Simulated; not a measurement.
## YN (Fm-3m): the defect N on the Y site

The numbers are results of PBE, PAW (plane waves to 420 eV), not measurements. The supercell holds 64 host sites (2×2×2 repeats of a cell of 8 atoms), with a 2×2×2 shifted k-point sampling for the final energies. Site at the start: the Y site. Energies of charged states are corrected for periodic images (point charge plus alignment at distant sites). Dielectric constants: PBE linear response of the host. Finite-size and sampling errors can reach tenths of an eV here.  Spin–orbit coupling is left out. Each state is the lowest found from its start.

Formation energies E_f are given with the Fermi level at the valence-band maximum. Chemical conditions: N-rich (Δμ(N) = 0.00 eV, Δμ(Y) = -3.40 eV; only phases computed here count, gases as isolated molecules at 0 K); Y-rich (Δμ(N) = -3.40 eV, Δμ(Y) = 0.00 eV; only phases computed here count, gases as isolated molecules at 0 K). Reference phases: N: N2 molecule in a box, Y: hcp Y.

In at least one state atoms left their starting sites on relaxation (a large move, or an atom on the emptied site), so the name describes the start.

Charges with a result: +2, +1, 0, −1. Others weren't obtained, and one of them could lie lower, also by skipping a charge.

| charge | moment (μB) | largest move off a lattice site (Å) | image correction with alignment (eV) | E_f, N-rich (eV) | E_f, Y-rich (eV) |
|---|---|---|---|---|---|
| +2† | not spin-polarised | 1.08 | -0.53 | – | – |
| +1† | 1.0 | 1.10 | -0.26 | – | – |
| 0† | not spin-polarised | 1.14 | 0.00 | 4.82 | 11.62 |
| −1† | 1.0 | 1.35 | 0.31 | – | – |

† Not settled in this cell, so no level is given: charge +2: a level filled in part, carriers not clearly localised, level within 0.1 eV of a band edge or past it; charge +1: a level filled in part, carriers not clearly localised, level within 0.1 eV of a band edge or past it; charge 0: carriers not clearly localised; charge −1: carriers not clearly localised, level within 0.1 eV of a band edge or past it.

Flagged in the runs: a doubtful potential alignment, a strain field that reaches the edge of the cell.

All states together cost around 5 core-hours (rough).
